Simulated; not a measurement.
**Mg2Si under a change: isotropic strain −0.74 %**

The reference is Mg₂Si (space group Fm-3m, No. 225; a = 6.338 Å).

Now apply this change: the cell is scaled by 0.9926 in all directions, atoms relaxed at fixed cell.

The values are results of r2SCAN (PAW; 500 eV plane waves; without spin-orbit coupling), not measurements. Settings: 9×9×9 k-points, 0.05 eV Fermi–Dirac smearing.

| quantity | base | changed | shift |
|---|---|---|---|
| volume per atom | 21.22 Å³ | 20.75 Å³ | -0.47 Å³ |
| space group | Fm-3m (No. 225) | Fm-3m (No. 225) | – |
| energy relative to the base (free energy F) | 0 meV/atom | +2.0 meV/atom | +2.0 meV/atom |
| pressure | 0.00 GPa | 1.36 GPa | +1.355 GPa |
| band gap | 0.45 eV | 0.42 eV | -0.03 eV |
| gap character | indirect, Γ → X | indirect, Γ → X | – |
| smallest direct gap | 2.48 eV | 2.49 eV | +0.004 eV |
| mean gap deformation potential ΔEg/Δln V | – | +1.1 eV | – |
| width of the top valence band | 2.74 eV | 2.79 eV | +0.05 eV |
| electron mass | 0.56 mₑ along k, 0.19 mₑ across (at X) | 0.56 mₑ along k, 0.19 mₑ across (at X) | – |
| hole mass (degenerate bands, along [100]) | 0.17, 0.34, 0.34 mₑ (at Γ) | 0.18, 0.34, 0.34 mₑ (at Γ) | – |
| valley order (the lowest conduction-band minima on the path, energy above the VBM, named in the base's zone) | X along ⟨100⟩ 0.45 eV; L along ⟨111⟩ 1.76 eV | X along ⟨100⟩ 0.42 eV; L along ⟨111⟩ 1.85 eV | – |

Final structure:

```
CELL_PARAMETERS angstrom
      0.00000     3.14549     3.14549
      3.14549     0.00000     3.14549
      3.14549     3.14549     0.00000
ATOMIC_POSITIONS crystal
  Si 0.00000 0.00000 0.00000
  Mg 0.25000 0.25000 0.25000
  Mg 0.75000 0.75000 0.75000
```

Masses are band curvatures over ±0.01 Å⁻¹ around the edge. Along k means along the line from Γ to the band edge. Whether these cells are dynamically stable was not tested.
